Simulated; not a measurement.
# H interstitial started at a bond centre (3C silicon carbide host)

Method: PBE, PAW (plane waves to 420 eV). Cell: 64 sites, 2×2×2; final energies on a 2×2×2 shifted mesh. Site at the start: bond centre of Si and C, 1.90 Å. Finite-size correction: monopole term and site-potential alignment. Dielectric constants: PBE linear response of the host. Host gap at this level: 1.37 eV. A cell of this size leaves errors of a few tenths of an eV. PBE underestimates the host's gap, which shifts levels and can delocalise carriers. Spin–orbit coupling is left out. Each state is the lowest found from its start.

Formation energies E_f are given with the Fermi level at the valence-band maximum. Chemical conditions: C-rich (Δμ(H) = -0.32 eV, bounded by CH4 molecule; only phases computed here count, gases as isolated molecules at 0 K); Si-rich (Δμ(H) = -0.22 eV, bounded by CH4 molecule; only phases computed here count, gases as isolated molecules at 0 K). Reference phases: H: H2 molecule in a box.

The name describes the start; the neighbours show where the added atom ended.

```csv
charge,moment (μB),largest move off a lattice site (Å),neighbours of the added atom at the end (Å),image correction with alignment (eV),"E_f, C-rich (eV)","E_f, Si-rich (eV)"
+1,not spin-polarised,0.13,"C 1.12, Si 1.88, Si 2.02, Si 2.04, C 2.15, C 2.28, C 2.31",0.23,1.38,1.28
0*,1.0,0.63,"C 1.09, Si 1.71, Si 2.37, Si 2.37, Si 2.37",–,–,–
−1*,not spin-polarised,0.73,"C 1.09, Si 1.80, Si 2.37, Si 2.38, Si 2.38",–,–,–
```

* At this level the carrier isn't localised at the defect: at charge 0 electrons occupy the conduction band; at charge −1 electrons occupy the conduction band. Such a state is shallow or no state of the defect, and this cell gives it no level.

No other site or start that was run ended lower by more than 0.1 eV.

Flagged in the runs: a doubtful potential alignment, a strain field that reaches the edge of the cell.
